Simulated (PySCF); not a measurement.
PySCF 2.14.0, HF/def2-svp: arsenic trifluoride (F[As](F)F), 4 atoms. The geometry is a generated start, not checked to be a minimum at this level.

```yaml
task: energy and gradient
basis: def2-svp
mol.max_memory: 7000 MB
mf.init_guess: minao (default)
mf.DIIS: CDIIS (default)
mf.diis_space: 8 (default)
mf.conv_tol: 1e-09 (default)
basis functions (reference run): 74
```

```xyz
4

F     -0.8183    -1.1858    -0.2289
As     0.0064     0.0012     0.7071
F      1.4311    -0.1151    -0.2457
F     -0.6192     1.2996    -0.2325
```

The reference run uses exact four-centre integrals. One run each, on a shared machine, so no times are given.

Settings tried, all else as in the reference:
- density fitting
- density fitting of J alone, exact K
- density fitting, auxbasis = autoaux
- density fitting, auxbasis = def2-universal-jfit

Problem. Which of these stay within 1.0 meV/atom in energy, 10 meV/Å in forces (largest component) of the reference run?

Solution. Within it: density fitting of J alone, exact K. Outside: density fitting, auxbasis = autoaux; density fitting; density fitting, auxbasis = def2-universal-jfit.

```csv
setting,energy against the reference,difference in forces (largest component)
"density fitting of J alone, exact K",−0.52 meV/atom,0.20 meV/Å
"density fitting, auxbasis = autoaux",+1.7 meV/atom,7.3 meV/Å
density fitting,+2.3 meV/atom,2.7 meV/Å
"density fitting, auxbasis = def2-universal-jfit",+150000 meV/atom,4200 meV/Å
```

Total energies are compared; such shifts often cancel in part in energy differences. def2-universal-jfit is made for Coulomb alone and misses functions that exchange needs. Also tried and not ranked: density fitting, auxbasis = def2-universal-jkfit (same energy as a listed run); COSX exchange (sgx_fit, pjs) with fitted J, mf.with_df.grids_level_i = 1, mf.with_df.grids_level_f = 1 (gradient came out as NaN); COSX exchange (sgx_fit, pjs) with fitted J, mf.with_df.grids_level_i = 1, mf.with_df.grids_level_f = 2 (default) (gradient came out as NaN); COSX exchange (sgx_fit, pjs) with fitted J, mf.with_df.grids_level_i = 1, mf.with_df.grids_level_f = 3 (gradient came out as NaN); COSX exchange (sgx_fit, pjs) with fitted J, mf.with_df.grids_level_i = 1, mf.with_df.grids_level_f = 4 (gradient came out as NaN). The tolerance is a choice made for this comparison.
